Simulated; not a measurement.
Take C in the diamond structure (space group Fd-3m, No. 227; a = 3.572 Å) as the base. Axes: x, y, z lie along the cube axes.

Level of theory: plane-wave PAW DFT at the PBE level (unnamed code 420 eV), no SOC, earlier PAW set.

Before the change:

| Item | Result |
|---|---|
| Smallest direct gap | 5.58 eV |
| Band gap | 4.13 eV |

One thing is altered: biaxial strain +1.45 %, plane normal [110], relaxed out of plane (Cartesian); in-plane vectors clamped, the third vector and the atoms free.

How does this affect the ratio −ε⊥/ε∥?

The ratio −ε⊥/ε∥ comes out as 0.12.

Estimate the effect on the smallest direct gap.

The smallest direct gap falls by 0.39 eV, from 5.58 eV to 5.19 eV.

What does the calculation give for the band gap after the change?

The band gap shrinks by 0.17 eV to 3.96 eV.

A biaxial case was relaxed in a doubled cell and then solved in the primitive one. Stability against distortions was not tested.
